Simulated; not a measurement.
Starting structure for Si on the 1x1 (0001) surface of hexagonal WC (cut with top plane W), one in a 1x1 cell, started at the site 'bridge W-W (span 2.9 Å)'.

```
CELL_PARAMETERS angstrom
      2.92206     0.00000     0.00000
     -1.46103     2.53057     0.00000
      0.00000     0.00000    28.00000
ATOMIC_POSITIONS crystal
  W  0.00000 0.00000 0.34912
  C  0.66667 0.33333 0.39763
  W  0.00000 0.00000 0.44911
  C  0.66667 0.33333 0.50000
  W  0.00000 0.00000 0.55089
  C  0.66667 0.33333 0.60237
  W  0.00000 0.00000 0.65088
  Si 0.00000 0.50000 0.73660
```

The numbers are results of PBE (plane waves to 420 eV, PAW), not measurements.

Slab: 8 atoms, 8.4 Å thick at the start under the adsorbate (thin: gaps and levels are the slab's own); k 12x12x1, smearing 0.1 eV, dipole-corrected; 3 atoms held, the rest relaxed; symmetry of the start imposed; no spin, no spin-orbit, no U, no dispersion correction. Held atoms (counted from 1): 1, 2, 3.

Task: Which atoms move most when this structure relaxes, how far, and what energy is gained?

Result: the energy falls by 0.16 eV. At the end it is bonded to W. In PBE it is, or lies within 0.03 eV of, the lowest of the starts that converged. Moves over a fifth of the largest (Å, atoms counted from 1):

| atom | Δx | Δy | Δz |
|---|---|---|---|
| Si8 | -0.73 | -0.42 | -0.15 |

Path of the relaxation:

| step | E − E_final (eV) | largest force component (eV/Å) |
|---|---|---|
| 1 | 0.158 | 1.202 |
| 2 | 0.131 | 0.975 |
| 4 | 0.081 | 0.074 |
| 5 | 0.057 | 0.125 |
| 7 | 0.005 | 0.050 |
| 8 | 0.000 | 0.040 |
| 10 | 0.000 | 0.001 |
| 11 | 0.000 | 0.001 |
